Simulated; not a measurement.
## BaZrO3: response to strain

The reference is BaZrO3 in the cubic perovskite structure (space group Pm-3m, No. 221; a = 4.181 Å).

Strains are applied to the cell and any free atomic positions relax.

Level of theory: PBEsol, PAW, 420 eV (no spin-orbit coupling).

Notes on the quantities. band gap: an upper bound: an edge found on the path is not a true extremum; the base alone; energy relative to the base: free energy F.

| change | pressure | band gap | energy relative to the base | volume per atom |
|---|---|---|---|---|
| base | -0.01 GPa | 3.17 eV | 0 meV/atom | 14.61 Å³ |
| isotropic strain −3.00 % | 18.22 GPa | 3.36 eV | +67 meV/atom | 13.34 Å³ |
| isotropic strain −2.40 % | 13.95 GPa | 3.32 eV | +42 meV/atom | 13.59 Å³ |
| isotropic strain −1.80 % | 10.01 GPa | 3.29 eV | +23 meV/atom | 13.84 Å³ |
| isotropic strain −1.20 % | 6.39 GPa | 3.25 eV | +10 meV/atom | 14.09 Å³ |
| isotropic strain −0.60 % | 3.06 GPa | 3.21 eV | +2.4 meV/atom | 14.35 Å³ |

No phonon test of stability was made.
